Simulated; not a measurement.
# SiC under a change: C → Ge

The reference is SiC in the wurtzite structure (space group P6_3mc, No. 186; a = 3.076 Å, c = 5.048 Å).

Now apply this change: Ge takes the place of C on all its sites; the structure is relaxed again.

Method: PBEsol, PAW, cutoff 420 eV, spin-orbit coupling left out, earlier PAW set. k-mesh 10×10×5 (Γ-centred); smearing 0.05 eV (Fermi–Dirac), for the changed cell.

- Lattice parameter a: 3.900 Å (base 3.076 Å)
- c/a ratio: 1.652 (base 1.641)
- Space group: P6_3mc (No. 186) (base P6_3mc (No. 186))
- Shortest interatomic distance: 2.394 Å (base 1.883 Å)
- Band gap: 0.35 eV (base 2.13 eV)
- Gap character: indirect, Γ → M (base indirect, Γ → K)
- Width of the top valence band: 3.48 eV (base 3.93 eV)
- Electron mass (principal values): 0.11, 1.2, 1.2 mₑ (at M) (base 0.26, 0.43, 0.43 mₑ (at K))
- Valence-band top at Γ (three highest levels, from the VBM): 0.00, 0.00, -0.32 eV (base 0.00, 0.00, -0.11 eV)

Cost of the whole job for the changed cell (relaxation, final SCF and bands): about 70 core-seconds (a rough figure).

Masses are band curvatures over ±0.01 Å⁻¹ around the edge. No phonon test of stability was made. For SiGe in this form, whether it has been made was not checked.
